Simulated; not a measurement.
SrCl2, response to strain

Take SrCl2 in the fluorite structure (space group Fm-3m, No. 225) as the base.

```yaml
crystal:
  lattice:
    - [0.00000, 3.52050, 3.52050]
    - [3.52050, 0.00000, 3.52050]
    - [3.52050, 3.52050, 0.00000]
  atoms:
    - { symbol: Sr, position: [0.00000, 0.00000, 0.00000] }
    - { symbol: Cl, position: [0.25000, 0.25000, 0.25000] }
    - { symbol: Cl, position: [0.75000, 0.75000, 0.75000] }
```

Cartesian axes are those of the cell as printed.

Strains are applied to the cell and any free atomic positions relax.

Method: PBE, PAW, cutoff 420 eV, without spin-orbit coupling.

Notes on the quantities. pressure: mean of the normal stresses, compression positive; energy relative to the base: free energy F.

```tsv
case	pressure	electron mass	energy relative to the base	volume per atom
base	0.00 GPa	0.38 mₑ (at Γ)	0 meV/atom	29.09 Å³
tensor shear ε_xy = +0.57 %	0.01 GPa	0.38 mₑ (at Γ)	+0.1 meV/atom	29.09 Å³
tensor shear ε_xy = +1.71 %	0.03 GPa	0.38 mₑ (at Γ)	+0.9 meV/atom	29.08 Å³
tensor shear ε_xy = +1.14 %	0.01 GPa	0.38 mₑ (at Γ)	___	29.08 Å³
tensor shear ε_xy = +2.00 %	0.04 GPa	0.39 mₑ (at Γ)	___	29.08 Å³
tensor shear ε_xy = +0.86 %	0.01 GPa	0.38 mₑ (at Γ)	+0.2 meV/atom	29.09 Å³
tensor shear ε_xy = +0.29 %	0.00 GPa	0.38 mₑ (at Γ)	0.0 meV/atom	29.09 Å³
tensor shear ε_xy = +1.43 %	0.02 GPa	0.38 mₑ (at Γ)	___	29.08 Å³
```

Task: Some entries are withheld; estimate them.

Result: 
- tensor shear ε_xy = +1.14 %, energy relative to the base: +0.4 meV/atom
- tensor shear ε_xy = +2.00 %, energy relative to the base: +1.2 meV/atom
- tensor shear ε_xy = +1.43 %, energy relative to the base: +0.6 meV/atom

The levels and masses belong to the bands next to the band gap. Effective masses come from finite differences of ±0.01 Å⁻¹. The base's electron mass is 0.3847 mₑ, so the step from 0.38 to 0.39 mₑ is a matter of rounding, not a jump. Stability against distortions was not tested.
